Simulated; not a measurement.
System: AlB2-type AlB2. Method: PBEsol (PAW).

Output (set-up and result lines):

```
Crystal: 3 atoms, lattice volume = 25.408 Å³
Basis set: ecut = 520 eV, 697 PW (Γ), exchange–correlation on 48×48×50 points (8 copies of the dense FFT grid, shifted against one another)
Bands: 9, of which v1, the nominal top of the filled ones, is band 5 counted from 1 (4 counted from 0)
Symmetry: 24 space group operations
Space group: P6/mmm (ITA 191), of the structure as read, at distance tolerance 2.9e-5 Å
k-points: 610 of 10368
Functional: x = pbesol(κ = 0.804, μ = 0.12345679012345678), c = pbesol(β = 0.046)
SCF iter   1: F=—  HF=-830.096119 eV  |F-HF|=—  |Δ(HF+E_count)|=         —  Δρ=2.18e-3  dr2=1.11e-3
SCF iter   2: F=—  HF=-830.096111 eV  |F-HF|=—  |Δ(HF+E_count)|=   7.88e-6  Δρ=1.30e-3  dr2=4.50e-4
  ...
SCF iter   5: F=—  HF=-830.096000 eV  |F-HF|=—  |Δ(HF+E_count)|=   3.90e-9  Δρ=4.07e-6  dr2=6.94e-9
SCF iter   6: F=-830.096000 eV  HF=-830.096000 eV  |F-HF|=4.98e-11  |Δ(HF+E_count)|=   2.44e-9  Δρ=4.94e-7  dr2=7.85e-11
SCF 1 converged in 6 iterations: F = -830.096000 eV  dr2 = 7.85e-11
SCF converged after 6 iterations
Free energy (F): -830.096000 eV
Internal energy: -830.092963 eV  (E = F + TS)
E sigma→0 (E₀):  -830.094482 eV
Fermi energy:    11.845061 eV
--- Forces (eV/Å), atoms counted from 1 ---
  atom   1  Al     0.00000000    -0.00000000     0.00000000
  atom   2  B      0.00000000     0.00000000     0.00000000
  atom   3  B     -0.00000000    -0.00000000     0.00000000
--- Stress (GPa, compression-positive) ---
        0.000973       0.000000       0.000000
        0.000000       0.000973       0.000000
        0.000000       0.000000      -0.005986
  P = ⅓ Tr σ = -0.0013 GPa (-0.013 kbar)
```

Problem. Write an input file that produces this run.

Solution. Several could match; the one computed here: 
Input:
```yaml
crystal:
  lattice:
    - [1.4986289299, -2.5957014483, 0.0]
    - [1.4986289299, 2.5957014483, 0.0]
    - [0.0, 0.0, 3.2658660202]
  atoms:
    - { symbol: Al, position: [0.0, 0.0, 0.0] }
    - { symbol: B, position: [0.3333333333, 0.6666666667, 0.5] }
    - { symbol: B, position: [0.6666666667, 0.3333333333, 0.5] }
basis:
  ecutwfc: 520
  ecutrho_ratio: 4
  xc_grid: 2
kpoints:
  mp_grid: { grid: [24, 24, 18] }
hamiltonian:
  xc: pbesol
  dispersion: none
  pseudopotentials: { kind: paw }
scf:
  occupations: { method: fermi_dirac, width: 0.05 }
  convergence: { dr2_threshold: 0.0000000003 }
output:
  forces: true
  stress: true
  eigenvalues: true
```

The PAW data were made under PBE.
